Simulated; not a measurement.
Start from HgTe in the zinc blende structure (space group F-43m, No. 216; a = 6.6507 Å).

The other end (x = 1) is CdTe in the zinc blende structure (space group F-43m, No. 216): 36.23 Å³/atom, gap 0.59 eV.

Method: PBE/PAW, scalar-relativistic without spin-orbit coupling.

Perturbation: a fraction x = 0.5 of the Hg sites is given to Cd, ordered in a cell of 8 atoms (starting symmetry P-4m2) and fully relaxed.

Tabulated Pauling electronegativity and covalent radius: Hg 2.00, 1.32 Å; Cd 1.69, 1.44 Å.

Starting cell:

```
CdHgTe2
1.0
    0.00000    -3.31719    -3.31719
    0.00000    -3.31719     3.31719
  -13.26878     0.00000     0.00000
Te Hg Cd
4 2 2
Direct
  0.50000   0.00000   0.62500
  0.00000   0.50000   0.37500
  0.50000   0.00000   0.12500
  0.00000   0.50000   0.87500
  0.00000   0.00000   0.00000
  0.50000   0.50000   0.75000
  0.00000   0.00000   0.50000
  0.50000   0.50000   0.25000
```

Predict the new mean first-shell distances.

The mean first-shell distances is Hg–Te 2.878 Å (end compound 2.880 Å), Cd–Te 2.868 Å (end compound 2.866 Å).

These are small ordered cells, not random alloys; other orderings at the same x differ. Spin-orbit coupling, missing from the scalar runs, can matter with Hg and Te. Whether these cells are dynamically stable was not tested. All final runs are without spin polarisation.
